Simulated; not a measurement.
The parent structure is HfO2 in the fluorite structure (space group Fm-3m, No. 225; a = 5.0585 Å).

The other end (x = 1) is ZrO2 in the fluorite structure (space group Fm-3m, No. 225): 10.98 Å³/atom, gap 3.89 eV; this end may not be an ambient phase.

The values are results of r2SCAN/PAW, scalar-relativistic without spin-orbit coupling, not measurements.

Base values:

| Quantity | Value |
|---|---|
| Volume per atom | 10.79 Å³ |
| Band gap | 4.30 eV |

Now apply this change: Zr replaces 25.0 % of the Hf, ordered in a cell of 12 atoms (starting symmetry P4/mmm) and fully relaxed.

Starting cell:

```
Hf3ZrO8
1.0
    0.00000    -2.53311    -2.53311
    0.00000    -2.53311     2.53311
  -10.13242     0.00000     0.00000
Hf Zr O
3 1 8
Direct
  0.00000   0.00000   0.00000
  0.50000   0.50000   0.75000
  0.00000   0.00000   0.50000
  0.50000   0.50000   0.25000
  0.50000   0.00000   0.87500
  0.00000   0.50000   0.62500
  0.50000   0.00000   0.37500
  0.00000   0.50000   0.12500
  0.50000   0.00000   0.62500
  0.00000   0.50000   0.37500
  0.50000   0.00000   0.12500
  0.00000   0.50000   0.87500
```

Question: What happens to the volume per atom?

Answer: The volume per atom goes up by 0.05 Å³ (10.79 Å³ → 10.84 Å³).

Question: Predict the new gap character.

Answer: The gap character (in this cell's own zone, which can be folded) comes out as indirect, M → Γ.

Question: What does the calculation give for the band gap after the change?

Answer: The band gap shrinks by 0.29 eV (4.30 eV → 4.01 eV).

Question: Estimate the effect on the mean first-shell distances.

Answer: The mean first-shell distances is Hf–O 2.192 Å (end compound 2.190 Å), Zr–O 2.200 Å (end compound 2.204 Å).

These are small ordered cells, not random alloys; other orderings at the same x differ. Spin-orbit coupling, missing from the scalar runs, can matter with Hf. Stability against distortions was not tested. This is not the structure that HfO2 has at room temperature and ambient pressure. This is not the structure that ZrO2 has at room temperature and ambient pressure. k-point labels follow each cell's own Brillouin zone.
